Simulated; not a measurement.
Take Na in the bcc (W type) structure (space group Im-3m, No. 229; a = 4.1968 Å) as the base.

The other end (x = 1) is K in the bcc (W type) structure (space group Im-3m, No. 229): 73.74 Å³/atom, gap zero.

Method: DFT with PBE, PAW potentials and a 420 eV plane-wave cutoff, scalar-relativistic without spin-orbit coupling, earlier PAW set.

Before the change:

| Property | Value |
|---|---|
| Shortest interatomic distance | 3.635 Å |

Perturbation: K replaces 66.7 % of the Na, ordered in a cell of 3 atoms (starting symmetry P-3m1) and fully relaxed.

Tabulated Pauling electronegativity and covalent radius: Na 0.93, 1.66 Å; K 0.82, 2.03 Å.

Starting cell:

```
K2Na
1.0
   -2.48635     2.48635     2.48635
   -4.97269    -4.97269     0.00000
    4.97269     0.00000     4.97269
K Na
2 1
Direct
  0.00000   0.00000   0.00000
  0.66667   0.33333   0.66667
  0.33333   0.66667   0.33333
```

Question: Estimate the effect on the shortest interatomic distance and mixing energy.

Answer: The shortest interatomic distance goes up by 0.577 Å to 4.212 Å; the mixing energy amounts to +0.03 eV/atom (to 0.01 eV only: unlike meshes or grids).

These are small ordered cells, not random alloys; other orderings at the same x differ. No phonon test of stability was made.
